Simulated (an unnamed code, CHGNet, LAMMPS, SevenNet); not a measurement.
## Rutile RuO₂: properties by level of theory

Reference values: lattice constant a 4.497 Å (measured, room temperature, not corrected to a static lattice; as tabulated in Hiroi (2015), arXiv:1503.02262); lattice parameter c 3.105 Å (measured, room temperature, not corrected to a static lattice; as tabulated in Hiroi (2015), arXiv:1503.02262).

```tsv
level (code)	equilibrium lattice constant a (Å)	c axis length (Å)
ionic model grimes2000 (shell model, LAMMPS)	4.447	3.152
CHGNet 0.3.0	4.518	3.163
SevenNet-l3i5	4.544	3.139
LDA (unnamed code)	4.427	3.073
PBEsol (unnamed code)	4.466	3.092
r²SCAN (unnamed code)	[?]	[?]
```

Q: What belongs in the gaps?

A: 
- r²SCAN (unnamed code), equilibrium lattice constant a (Å): 4.480
- r²SCAN (unnamed code), c axis length (Å): 3.107

Differences from the reference values (errors of the level alone only where the reference is corrected to a static lattice):

```tsv
level	lattice constant a (%)	lattice parameter c (%)
ionic model grimes2000	-1.11	+1.51
CHGNet 0.3.0	+0.47	+1.87
SevenNet-l3i5	+1.05	+1.10
LDA	-1.56	-1.03
PBEsol	-0.69	-0.42
r²SCAN	-0.38	+0.06
```

Nearest: lattice constant a, not ranked (reference at room or unstated temperature); lattice parameter c, not ranked (reference at room or unstated temperature).

Empirical potentials (ionic model grimes2000) are fitted to chosen data: where that held the value shown, agreement is built in, and what lay outside the fit can be far off. Machine-learned potentials (CHGNet 0.3.0, SevenNet-l3i5) are trained on DFT data: a solid inside that data is no test of them.

The unnamed code's density-functional and Hartree–Fock values are scalar-relativistic unless marked +SOC, with PAW data made under PBE.

The crystal itself was run without spin with LDA, PBEsol, r²SCAN; a magnetic state was not tried in these runs.

Differences are worked out from the printed values.
